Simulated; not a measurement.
Start of a relaxation of (Cu,Ag)2ZnSnS4 alloy cell Ag3CuSn2Zn2S8 (kesterite start), prepared with a machine-learned potential:

```
CELL_PARAMETERS angstrom
      5.75505     0.00000     0.00000
      0.00000     5.75505     0.00000
      0.00000     0.00000    11.01331
ATOMIC_POSITIONS crystal
  Cu 0.00000 0.00000 0.00000
  Ag 0.50000 0.50000 0.50000
  Ag 0.00000 0.50000 0.24536
  Ag 0.50000 0.00000 0.75464
  Zn 0.50000 0.00000 0.24279
  Zn 0.00000 0.50000 0.75721
  Sn 0.00000 0.00000 0.50000
  Sn 0.50000 0.50000 0.00000
  S  0.25407 0.77247 0.11652
  S  0.76875 0.25784 0.63130
  S  0.25784 0.23125 0.36870
  S  0.77247 0.74593 0.88348
  S  0.23125 0.74216 0.63130
  S  0.74593 0.22753 0.11652
  S  0.22753 0.25407 0.88348
  S  0.74216 0.76875 0.36870
```

Method: PBE (plane waves to 420 eV, PAW). Scalar-relativistic, without spin–orbit coupling. Its k-point mesh 4×4×2, Fermi–Dirac width 0.01 eV.

Held fixed: nothing of the cell; free forces relaxed under 0.03 eV/Å.

**Question.** What does it relax into, and how much energy is released?

**Answer.** The energy falls by 0.023 eV, and the end has space group P-4, which the start had and the run cannot lower.

```
CELL_PARAMETERS angstrom
      5.71321     0.00000     0.00000
      0.00000     5.71321     0.00000
      0.00000     0.00000    11.15233
ATOMIC_POSITIONS crystal
  Cu 0.00000 0.00000 0.00000
  Ag 0.50000 0.50000 0.50000
  Ag 0.00000 0.50000 0.24441
  Ag 0.50000 0.00000 0.75559
  Zn 0.50000 0.00000 0.24410
  Zn 0.00000 0.50000 0.75590
  Sn 0.00000 0.00000 0.50000
  Sn 0.50000 0.50000 0.00000
  S  0.25557 0.77255 0.11857
  S  0.77089 0.25735 0.63110
  S  0.25735 0.22911 0.36890
  S  0.77255 0.74443 0.88143
  S  0.22911 0.74265 0.63110
  S  0.74443 0.22745 0.11857
  S  0.22745 0.25557 0.88143
  S  0.74265 0.77089 0.36890
```
